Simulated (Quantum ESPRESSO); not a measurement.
Output of a Quantum ESPRESSO run (abridged):

```
     Message from routine setup:
     using ibrav=0 with symmetry is DISCOURAGED, use correct ibrav instead
     G-vector sticks info
     --------------------
     sticks:   dense  smooth     PW     G-vecs:    dense   smooth      PW
     Sum         745     367    121                15475     5477    1033

     bravais-lattice index     =            0
     lattice parameter (alat)  =       5.1508  a.u.
     unit-cell volume          =     114.3415 (a.u.)^3
     number of atoms/cell      =            2
     number of atomic types    =            2
     number of electrons       =        18.00
     number of Kohn-Sham states=           13
     kinetic-energy cutoff     =      50.0000  Ry
     charge density cutoff     =     400.0000  Ry
     scf convergence threshold =      1.0E-10
     mixing beta               =       0.4000
     number of iterations used =            8  plain     mixing
     Exchange-correlation= SLA  PZ   NOGX NOGC
                           (   1   1   0   0   0   0   0)

     crystal axes: (cart. coord. in units of alat)
               a(1) = (   1.000000   0.000000   0.000000 )
               a(2) = (  -0.500000   0.866025   0.000000 )
               a(3) = (   0.000000   0.000000   0.966147 )

     reciprocal axes: (cart. coord. in units 2 pi/alat)
               b(1) = (  1.000000  0.577350 -0.000000 )
               b(2) = (  0.000000  1.154701  0.000000 )
               b(3) = (  0.000000 -0.000000  1.035039 )

     ./v_lda_v1.4.uspp.F.UPF
     Pseudo is Ultrasoft + core correction, Zval = 13.0
     Using radial grid of  853 points,  6 beta functions with:
     Q(r) pseudized with  8 coefficients,  rinner =    1.100   1.100   1.100
                                                       1.100   1.100

     ./n_lda_v1.2.uspp.F.UPF
     Pseudo is Ultrasoft + core correction, Zval =  5.0
     Using radial grid of  729 points,  4 beta functions with:
     Q(r) pseudized with  8 coefficients,  rinner =    0.900   0.900   0.900

     atomic species   valence    mass     pseudopotential
     V                13.00    50.94150     V ( 1.00)
     N                 5.00    14.00700     N ( 1.00)

     12 Sym. Ops. (no inversion) found

   Cartesian axes

     site n.     atom                  positions (alat units)
         1        V      tau(   1) = (   0.5000000   0.2886751   0.0000000  )
         2        N      tau(   2) = (   0.0000000   0.5773503   0.4830737  )

     number of k points=   114  Gaussian smearing, width (Ry)=  0.0073

     Number of k-points >= 100: set verbosity='high' to print them.

     Dense  grid:    15475 G-vectors     FFT dimensions: (  36,  36,  32)

     Smooth grid:     5477 G-vectors     FFT dimensions: (  24,  24,  24)

     Initial potential from superposition of free atoms

     starting charge      17.9990, renormalised to      18.0000

     negative rho (up, down):  4.130E-04 0.000E+00

     Self-consistent Calculation

     iteration #  1     ecut=    50.00 Ry     beta= 0.40
     Davidson diagonalization with overlap
     ethr =  1.00E-02,  avg # of iterations =  2.0

     negative rho (up, down):  5.700E-04 0.000E+00

     total energy              =    -165.21565714 Ry
     estimated scf accuracy    <       0.63189186 Ry

     iteration #  2     ecut=    50.00 Ry     beta= 0.40
     Davidson diagonalization with overlap
     ethr =  3.51E-03,  avg # of iterations =  2.0

     negative rho (up, down):  5.144E-04 0.000E+00

     total energy              =    -165.33197354 Ry
     estimated scf accuracy    <       0.65854572 Ry

     iteration #  3     ecut=    50.00 Ry     beta= 0.40
     Davidson diagonalization with overlap
     ethr =  3.51E-03,  avg # of iterations =  1.0

     negative rho (up, down):  5.496E-04 0.000E+00

     total energy              =    -165.44274587 Ry
     estimated scf accuracy    <       0.01295345 Ry

   [... 6 blocks of this kind left out ...]

     iteration # 10     ecut=    50.00 Ry     beta= 0.40
     Davidson diagonalization with overlap
     ethr =  9.92E-11,  avg # of iterations =  2.0

     negative rho (up, down):  5.891E-04 0.000E+00

     total energy              =    -165.44440272 Ry
     estimated scf accuracy    <          8.1E-10 Ry

     iteration # 11     ecut=    50.00 Ry     beta= 0.40
     Davidson diagonalization with overlap
     ethr =  4.48E-12,  avg # of iterations =  2.0

     negative rho (up, down):  5.891E-04 0.000E+00

     End of self-consistent calculation

     Number of k-points >= 100: set verbosity='high' to print the bands.

     the Fermi energy is    17.7357 ev

!    total energy              =    -165.44440272 Ry
     estimated scf accuracy    <          1.3E-11 Ry
     smearing contrib. (-TS)   =      -0.00012065 Ry
     internal energy E=F+TS    =    -165.44428207 Ry

     The total energy is F=E-TS. E is the sum of the following terms:
     one-electron contribution =     -37.06956412 Ry
     hartree contribution      =      29.73189360 Ry
     xc contribution           =     -24.85416932 Ry
     ewald contribution        =    -133.25244224 Ry

     convergence has been achieved in  11 iterations

     negative rho (up, down):  5.891E-04 0.000E+00

     Forces acting on atoms (cartesian axes, Ry/au):

     atom    1 type  1   force =     0.00000000   -0.00000000    0.00000000
     atom    2 type  2   force =     0.00000000    0.00000000    0.00000000

     Total force =     0.000000     Total SCF correction =     0.000000

     negative rho (up, down):  5.891E-04 0.000E+00
          total   stress  (Ry/bohr**3)                   (kbar)     P=     -132.10
  -0.00085162   0.00000000   0.00000000         -125.28        0.00        0.00
   0.00000000  -0.00085162   0.00000000            0.00     -125.28        0.00
  -0.00000000  -0.00000000  -0.00099072           -0.00       -0.00     -145.74

   JOB DONE.
```

Q: Write an input that gives this output.

A: Other spellings and defaults could give the same log, and not every line can be read from it. The input that was run (DFT, LDA (PZ), plane waves, GBRV 1.5 ultrasoft (LDA) pseudopotentials):

```fortran
&CONTROL
  calculation = 'scf'
  prefix = 'scf'
  outdir = './work'
  pseudo_dir = './'
  tprnfor = .true.
  tstress = .true.
/
&SYSTEM
  ibrav = 0
  nat = 2
  ntyp = 2
  ecutwfc = 50
  ecutrho = 400
  occupations = 'smearing'
  smearing = 'gaussian'
  degauss = 0.0073499
/
&ELECTRONS
  conv_thr = 1.0d-10
  mixing_beta = 0.4
/
ATOMIC_SPECIES
V     50.9415  v_lda_v1.4.uspp.F.UPF
N     14.0070  n_lda_v1.2.uspp.F.UPF
CELL_PARAMETERS {angstrom}
   2.7256981668     0.0000000000     0.0000000000
  -1.3628490834     2.3605238555     0.0000000000
   0.0000000000     0.0000000000     2.6334260000
ATOMIC_POSITIONS {angstrom}
V     1.3628490834    0.7868412852    0.0000000000
N     0.0000000000    1.5736825703    1.3167130000
K_POINTS {automatic}
12 12 10  0 0 0
```

The starting cell comes from a database of computed structures (which also holds hypothetical and non-ambient phases and stackings), without a prior relaxation at this level. Its lattice was rescaled by up to half a per cent. Spin polarisation is off, so a magnetic state, if there is one, cannot be reached. With a pressure of about -13 GPa the cell is away from its equilibrium volume at this level.
